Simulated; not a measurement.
## Worked sum: energy of one form of CdTe over another

We look at the energy of one form of CdTe over another. The value is E(A) − E(B), in meV per atom.

A: CdTe (rock salt, Fm-3m), 2 atoms in the cell; this is a structure built by hand that this text hasn't matched to a measured one; metallic (partly filled levels) with PBE.
```yaml
crystal:
  lattice:
    - [0.00000, 3.06284, 3.06284]
    - [3.06284, 0.00000, 3.06284]
    - [3.06284, 3.06284, 0.00000]
  atoms:
    - { symbol: Cd, position: [0.00000, 0.00000, 0.00000] }
    - { symbol: Te, position: [0.50000, 0.50000, 0.50000] }
```

B: CdTe (zinc blende, F-43m), 2 atoms in the cell. Conventional cell: a = 6.619 Å, b = 6.619 Å, c = 6.619 Å, α = 90.00°, β = 90.00°, γ = 90.00°.

The program with PAW potentials; structures come from PBE relaxations, nuclei static, no net charge. The program runs with its PAW set soft_1. Other levels take these structures. The lattices are those relaxed with PBE, so at other levels the solids can be strained, which adds to the spread. A dispersion term (D3(BJ), or D4 for r2SCAN) was computed beside these levels and is taken off wherever the name lacks it. Space groups of crystals are read within 0.01 Å. Spin-orbit coupling is left out. No phonons were computed, so the higher form may be unstable once its symmetry is let go.

Total energies of the cells in eV, at zero smearing width. They compare only within one column; the weights balance every element.

```
cell                   atoms  weight           PBE        PBEsol
---------------------  -----  ------  ------------  ------------
A: CdTe (rock salt)        2      +1  -15235.14939  -15086.22252
B: CdTe (zinc blende)      2      −1  -15235.50730  -15086.46957
```

PBE: (-15235.14939) − (-15235.50730) = 0.358 eV; dividing by 2 atoms gives 179 meV/atom.

PBEsol: (-15086.22252) − (-15086.46957) = 0.247 eV; dividing by 2 atoms gives 124 meV/atom.

What follows from the PBE value: Against the thermal energy at 300 K, k_BT = 25.9 meV, the difference of 179.0 meV per atom is 6.9 k_BT. To turn the order at 1000 K, where k_BT = 86.2 meV, the higher one would need 2.1 k_B per atom more entropy.
